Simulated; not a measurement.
## Zr on the 1x1 (100) surface of rock-salt ZrN (cut with top plane N + Zr), one in a 2x2 cell, started at the site 'top N'

Host crystal: rock-salt ZrN, a metal or without a clear band gap (PBE).

Level of theory: PBE (plane waves to 420 eV, PAW).

Model: 33-atom slab, 7.0 Å thick at the start under the adsorbate (thin: gaps and levels are the slab's own), 5x5x1 mesh, Fermi-Dirac 0.1 eV, dipole correction, 16 atoms held, the rest relaxed; symmetry of the start imposed; spin-polarised, no spin-orbit, no U, no dispersion correction. At the end it is bonded to N + 4 Zr. In PBE it is, or lies within 0.03 eV of, the lowest of the starts that converged.

```json
{
 "adsorption energy against an atom of hcp Zr": "2.24 eV",
 "work_function_of_the_top_face": "2.43 eV",
 "change_of_the_work_function": "0.23 eV",
 "change_of_the_step_from_the_bottom_to_the_top_vacuum_level_against_the_clean_slab": "0.20 eV",
 "energy_released_by_relaxation": "1.49 eV",
 "height of the binding atom over the mean of the host atoms within 0.3 Å of the top one": "2.083 Å",
 "magnetic_moment_of_the_cell": "1.43 μB",
 "nearest_host_atoms_of_the_binding_atom": "N at 2.08 Å, Zr at 3.11 Å, Zr at 3.11 Å",
 "largest_move_of_a_host_atom": "0.12 Å",
 "cost": "roughly 40 core-minutes"
}
```

A negative adsorption energy means that the adsorbate is more stable on the surface than in its reference.
